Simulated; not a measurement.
## Several settings converged on a (110) slab of GaP (cut from a parent of space group no. 216; 12 atoms in the cell)

```xyz
12
Lattice="5.4664 0.0000 0.0000 0.0000 3.8653 0.0000 0.0000 0.0000 23.6632" Properties=species:S:1:pos:R:3 pbc="T T T"
Ga     0.0000     0.9663     8.9327
Ga     2.7332     2.8990     7.0000
Ga     0.0000     0.9663    12.7979
Ga     2.7332     2.8990    10.8653
Ga     0.0000     0.9663    16.6632
Ga     2.7332     2.8990    14.7306
P      1.3666     0.9663     7.0000
P      4.0998     2.8990     8.9327
P      1.3666     0.9663    10.8653
P      4.0998     2.8990    12.7979
P      1.3666     0.9663    14.7306
P      4.0998     2.8990    16.6632
```

Base method: PBE (plane waves, PAW).

Base settings: basis.ecutwfc = 30.9 Ry; kpoints.mp_grid.grid = 3 5 1; hamiltonian.xc = pbe; hamiltonian.pseudopotentials = {kind: paw} (the program's default PAW files); scf.occupations.method = fermi_dirac; scf.occupations.width = 0.0015 Ry.

The count of work is k-points × plane waves × bands × iterations; it is no time. Core times come from one kind of shared machine, to one figure; runs under 30 s give none.

**The k-point mesh**

Only quantities that move along the ladder and can be compared are tabulated.

```tsv
kpoints.mp_grid.grid	free energy less the last step's (meV/atom)	largest difference of a force vector from the last step's (eV/Å)	count of work / last	core time / last (rough)
1 2 1	195.93	0.431	0.042	–
2 2 1	187.47	0.137	0.083	–
2 3 1	42.53	0.064	0.074	–
3 4 1	13.70	0.015	0.11	–
3 5 1	4.35	0.022	0.11	–
4 5 1	4.65	0.015	0.17	–
5 6 1	1.68	0.006	0.22	0.3
5 7 1	0.72	0.004	0.22	–
6 9 1	0.15	0.001	0.37	0.4
7 10 1	0.06	0.001	0.44	0.4
8 12 1	0.02	0.000	0.65	0.6
10 14 1	0.00	0.000	0.89	1
11 16 1	0.00	0.000	1.0	1
```

Coarsest kpoints.mp_grid.grid that holds the forces within 0.02 eV/Å of the last step, with all finer ones: 4 5 1, at 0.17 of the last step's count of work; the step before is off by 0.022 eV/Å.

Coarsest kpoints.mp_grid.grid that holds the free energy within 0.5 meV/atom of the last step, with all finer ones: 6 9 1, at 0.37 of the last step's count of work and about 0.4 of the last step's time; the step before is off by 0.72 meV/atom.

Two neighbours can agree and both be off: 3 5 1 and 4 5 1 differ by 0.30 meV/atom in the free energy, yet lie 4.35 and 4.65 meV/atom from the last step.

**The depth of the slab**

On a (110) slab of GaP (cut from a parent of space group no. 216; 4 atoms in the cell), and deeper slabs.

Surface energy = (E_slab − N e_bulk)/2A, with e_bulk from the bulk crystal on its finest mesh (256 k-points); errors per atom of slab and bulk, whose meshes differ, grow with N.

The mesh stays at the base's, so the ladder's end is converged at best in this setting alone.

Only quantities that move along the ladder and can be compared are tabulated.

```csv
atoms,unrelaxed surface energy (J/m²),gap on the mesh (eV),count of work / last,core time / last (rough)
4,0.993,1.078,0.045,–
8,1.234,0.779,0.13,–
12,1.281,0.732,0.23,–
16,1.296,0.762,0.40,0.5
20,1.305,0.734,0.57,0.6
24,1.312,0.719,0.77,0.5
28,1.318,0.716,1.0,1
```

State of the unrelaxed surface energy at the end of the ladder: still drifting one way, by 0.013 J/m² over the last two steps, so the last step is no safe reference. The drift needn't be a real effect of depth: the 3 5 1 mesh leaves the 12-atom slab 4.35 meV/atom too high, and such an error, absent from the bulk's finer mesh, adds to the surface energy with every layer.

Smallest size that holds the gap on the mesh within 0.02 eV of the last step, with all finer ones: 20; the step before is off by 0.047 eV.

On the base run: the starting cell has typed, rounded lattice constants, without a prior relaxation at this level. The slab is cut from that crystal, and its faces are unrelaxed. Its lattice was rescaled by up to half a per cent. Spin polarisation is off, though cut faces can carry moments; a gap of a slab can lie between surface states. In the base run, forces exceed 1 eV/Å.

Keys are those of the program.
